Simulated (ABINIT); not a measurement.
## Several settings converged on In (I4/mmm, 1 atom in the cell)

```
In
1.0
   -1.62987     1.62987     2.48243
    1.62987    -1.62987     2.48243
    1.62987     1.62987    -2.48243
In
1
Direct
  0.00000   0.00000   0.00000
```

Base method: PBE, PAW (JTH v2.0 PBE PAW) (plane waves; ABINIT 10.0.3).

Base settings: pseudos = [In.GGA_PBE-JTH.xml]; ecut = 40 Ry; pawecutdg = 80 Ry; pawxcdev = 0; ixc = 11; occopt = 3; tsmear = 0.00367493 Ha; ngkpt = 5 5 5; nshiftk = 1; shiftk = 0 0 0.

The count of work is k-points × plane waves × bands × iterations; it is no time. 

**The cutoff for other potential files**

Level: DFT, PBE, plane waves, norm-conserving pseudopotentials (PseudoDojo nc-sr-05 PBE standard).

In this ladder: pseudos = [In.upf]; pawecutdg = default; pawxcdev = default; potentials = PseudoDojo nc-sr-05 PBE standard.

The second cell is the first with its lattice scaled by 0.98.

The mesh stays at the base's, so the ladder's end is converged at best in this setting alone.

Only quantities that move along the ladder and can be compared are tabulated.

| ecut | free energy less the last step's (meV/atom) | energy of the compressed cell less the first (meV/atom) | pressure (GPa) | count of work / last |
|---|---|---|---|---|
| 32 Ry | 23884.38 | 1.16 | -494.65 | 0.098 |
| 38 Ry | 8430.91 | 54.90 | -242.03 | 0.13 |
| 48 Ry | 961.31 | 35.20 | -44.33 | 0.18 |
| 60 Ry | 22.45 | 36.87 | 0.30 | 0.25 |
| 70 Ry | 0.89 | 36.75 | 2.45 | 0.31 |
| 84 Ry | 0.46 | 36.74 | 2.45 | 0.41 |
| 104 Ry | 0.21 | 36.74 | 2.45 | 0.64 |
| 140 Ry | 0.00 | 36.74 | 2.45 | 1.0 |

Coarsest ecut that holds the free energy within 1 meV/atom of the last step, with all finer ones: 70 Ry, at 0.31 of the last step's count of work; the step before is off by 22 meV/atom.

Coarsest ecut that holds the pressure within 0.2 GPa of the last step, with all finer ones: 70 Ry, at 0.31 of the last step's count of work; the step before is off by 2.1 GPa.

Coarsest ecut that holds the energy of the compressed cell less the first within 0.2 meV/atom of the last step, with all finer ones: 60 Ry, at 0.25 of the last step's count of work; the step before is off by 1.5 meV/atom.

The energy difference between the two cells stays within 1 meV/atom of the last step's from 60 Ry on, the total only from 70 Ry on: much of the error is common to both cells and cancels.

At the lowest cutoff the pressure lies 497 GPa under the last step's, the usual sign of Pulay stress in an incomplete plane-wave basis.

**The density cutoff**

The second cell is the first with its lattice scaled by 0.98.

The mesh stays at the base's, so the ladder's end is converged at best in this setting alone.

Only quantities that move along the ladder and can be compared are tabulated.

```tsv
pawecutdg	free energy less the last step's (meV/atom)	energy of the compressed cell less the first (meV/atom)	pressure (GPa)
40 Ry	-0.22	39.45	1.90
50 Ry	0.55	38.03	1.63
60 Ry	1.82	37.78	1.73
80 Ry	0.72	37.80	1.67
100 Ry	0.11	37.82	1.73
160 Ry	0.00	37.85	1.71
```

Coarsest pawecutdg that holds the pressure within 0.05 GPa of the last step, with all finer ones: 60 Ry; the step before is off by 0.09 GPa.

Coarsest pawecutdg that holds the energy of the compressed cell less the first within 0.5 meV/atom of the last step, with all finer ones: 50 Ry; the step before is off by 1.6 meV/atom.

Coarsest pawecutdg that holds the free energy within 0.5 meV/atom of the last step, with all finer ones: 100 Ry; the step before is off by 0.72 meV/atom.

The energy difference between the two cells stays within 1 meV/atom of the last step's from 50 Ry on, the total only from 80 Ry on: much of the error is common to both cells and cancels.

On the base run: the starting cell has typed, rounded lattice constants, without a prior relaxation at this level. Its lattice was rescaled by up to half a per cent. Without a gap this mesh is coarse (it stands for a supercell whose shortest vector is 16 Å).
